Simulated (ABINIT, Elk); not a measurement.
An Elk input for a self-consistent single point of MoSi2 (P1, 3 atoms in the cell) (DFT, LDA (PW92), all-electron FP-LAPW, Elk's shipped species files, default APW+lo basis):

```
tasks
  0

rmtscf
  0.92

swidth
  0.00367493

maxscl
  100

avec
   -3.0330104300    3.0330104300    7.4171750392
    3.0330104300   -3.0330104300    7.4171750392
    3.0330104300    3.0330104300   -7.4171750392

atoms
  2
  'Si.in'
  2
  0.6549790000  0.6721850000  0.0056340000    0.0 0.0 0.0
  0.3435790000  0.3484550000  0.0283120000    0.0 0.0 0.0
  'Mo.in'
  1
  0.0014420000  -0.0206400000  -0.0339460000    0.0 0.0 0.0

ngridk
  5 5 7
```

Q: Translate this input to ABINIT.

A: One input that does it (others would too):

```
# MoSi2, PseudoDojo nc-sr-04 LDA standard
pp_dirpath "./"
pseudos "Si.upf, Mo.upf"
acell 8.5681264054 8.5681264054 8.5681264054
rprim
        -0.3539875915    0.3539875915    0.8656705898
         0.3539875915   -0.3539875915    0.8656705898
         0.3539875915    0.3539875915   -0.8656705898
natom 3
ntypat 2
znucl 14 42
typat 1 1 2
xred
         0.6549790000    0.6721850000    0.0056340000
         0.3435790000    0.3484550000    0.0283120000
         0.0014420000    0.9793600000    0.9660540000
ecut 80 Ry
occopt 3
tsmear 0.1 eV
nband 16
kptopt 1
ngkpt 5 5 7
nshiftk 1
shiftk 0 0 0
nstep 100
toldfe 1.0e-09
prtwf 0
prtden 0
enunit 1
```

Basis settings and potentials, where a program has them, do not carry over. This input uses DFT, LDA (PW92), plane waves, norm-conserving pseudopotentials (PseudoDojo nc-sr-04 LDA standard). LDA parametrisations can differ slightly between programs.

The starting cell has typed, rounded lattice constants, without a prior relaxation at this level. Its atoms were displaced at random from the sites of space group no. 139.
